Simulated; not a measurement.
```yaml
crystal:
  lattice:
    - [4.04609, 0.00000, 0.00000]
    - [-2.02305, 3.50402, 0.00000]
    - [0.00000, 0.00000, 79.53939]
  atoms:
    - { symbol: Al, position: [0.00000, 0.00000, 0.00008] }
    - { symbol: As, position: [0.00000, 0.00000, 0.03135] }
    - { symbol: Al, position: [0.66667, 0.33333, 0.04175] }
    - { symbol: As, position: [0.66667, 0.33333, 0.07293] }
    - { symbol: Al, position: [0.33333, 0.66667, 0.08334] }
    - { symbol: As, position: [0.33333, 0.66667, 0.11453] }
    - { symbol: Al, position: [0.00000, 0.00000, 0.12494] }
    - { symbol: As, position: [0.00000, 0.00000, 0.15612] }
    - { symbol: Al, position: [0.66667, 0.33333, 0.16661] }
    - { symbol: As, position: [0.66667, 0.33333, 0.19788] }
    - { symbol: Al, position: [0.00000, 0.00000, 0.20835] }
    - { symbol: As, position: [0.00000, 0.00000, 0.23962] }
    - { symbol: Al, position: [0.66667, 0.33333, 0.25002] }
    - { symbol: As, position: [0.66667, 0.33333, 0.28119] }
    - { symbol: Al, position: [0.33333, 0.66667, 0.29167] }
    - { symbol: As, position: [0.33333, 0.66667, 0.32294] }
    - { symbol: Al, position: [0.66667, 0.33333, 0.33342] }
    - { symbol: As, position: [0.66667, 0.33333, 0.36468] }
    - { symbol: Al, position: [0.33333, 0.66667, 0.37508] }
    - { symbol: As, position: [0.33333, 0.66667, 0.40626] }
    - { symbol: Al, position: [0.00000, 0.00000, 0.41668] }
    - { symbol: As, position: [0.00000, 0.00000, 0.44786] }
    - { symbol: Al, position: [0.66667, 0.33333, 0.45828] }
    - { symbol: As, position: [0.66667, 0.33333, 0.48946] }
    - { symbol: Al, position: [0.33333, 0.66667, 0.49994] }
    - { symbol: As, position: [0.33333, 0.66667, 0.53121] }
    - { symbol: Al, position: [0.66667, 0.33333, 0.54169] }
    - { symbol: As, position: [0.66667, 0.33333, 0.57296] }
    - { symbol: Al, position: [0.33333, 0.66667, 0.58335] }
    - { symbol: As, position: [0.33333, 0.66667, 0.61452] }
    - { symbol: Al, position: [0.00000, 0.00000, 0.62501] }
    - { symbol: As, position: [0.00000, 0.00000, 0.65627] }
    - { symbol: Al, position: [0.33333, 0.66667, 0.66675] }
    - { symbol: As, position: [0.33333, 0.66667, 0.69802] }
    - { symbol: Al, position: [0.00000, 0.00000, 0.70842] }
    - { symbol: As, position: [0.00000, 0.00000, 0.73960] }
    - { symbol: Al, position: [0.66667, 0.33333, 0.75001] }
    - { symbol: As, position: [0.66667, 0.33333, 0.78120] }
    - { symbol: Al, position: [0.33333, 0.66667, 0.79161] }
    - { symbol: As, position: [0.33333, 0.66667, 0.82279] }
    - { symbol: Al, position: [0.00000, 0.00000, 0.83328] }
    - { symbol: As, position: [0.00000, 0.00000, 0.86455] }
    - { symbol: Al, position: [0.33333, 0.66667, 0.87502] }
    - { symbol: As, position: [0.33333, 0.66667, 0.90629] }
    - { symbol: Al, position: [0.00000, 0.00000, 0.91668] }
    - { symbol: As, position: [0.00000, 0.00000, 0.94785] }
    - { symbol: Al, position: [0.66667, 0.33333, 0.95834] }
    - { symbol: As, position: [0.66667, 0.33333, 0.98961] }
```

Method: PBE (plane waves to 420 eV, PAW). Scalar-relativistic, without spin–orbit coupling; PBE gaps are too small against experiment. Its k-point mesh 9×9×1, Fermi–Dirac width 0.01 eV.

Which polytype is this, and how does it compare with the cubic form?

AlAs 24R (hccchhch), stacking ACBACACBCBACBCBABACBABAC, hexagonality 50 %, space group R3m (a stacking that need not occur in nature); +2.6 meV/atom against 3C, layer spacing over a = 0.8191 (ideal 0.8165).
